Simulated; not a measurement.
Base system: CaO in the rock salt structure (space group Fm-3m, No. 225; a = 4.7670 Å).

All numbers come from DFT with PBEsol, PAW potentials and a 420 eV plane-wave cutoff, no spin-orbit coupling.

Before the change:

Gap character: indirect, Γ → X

It is then changed as follows: 0.135 holes added to each cell, a density of 5.0×10^21 cm⁻³, with a uniform compensating background at fixed cell and a 300 K Fermi–Dirac width.

Problem. What happens to the gap character and Fermi level from band edge?

Solution. The gap character is still indirect, Γ → X; the Fermi level relative to the doped band's edge (positive inside the band; to 0.05 eV) is +0.25 eV.

Charged cell with a jellium background: band edges are those of the host's band count, energies are not comparable with the neutral cell, and many-body gap narrowing is missing. The run was not spin-polarised, though holes in flat O 2p bands can become magnetic, which would shift the Fermi level; neither this nor stability against distortions was tested. The base started in Cmce and relaxed to Fm-3m at this level.
